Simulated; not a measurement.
# Antifluorite Be2C

Method: r²SCAN0 (plane waves, PAW).

Run with plane-wave cutoff 520 eV, 10×10×10 k mesh, Fermi–Dirac smearing 0.01 eV, scalar-relativistic PAW data made under PBE.

Cell: measured lattice: a = b = c = 4.340 Å, α = β = γ = 90.00°.

- band gap: 2.80 eV (on the SCF k mesh) (indirect)
- smallest direct gap on the k points sampled: 6.10 eV

Note: cell and atoms aren't relaxed at this level (pressure -5.0 GPa).

Computed values are for the static lattice.

It cost around 80 core-seconds (rough) of CPU time.

The program is a first-principles code.
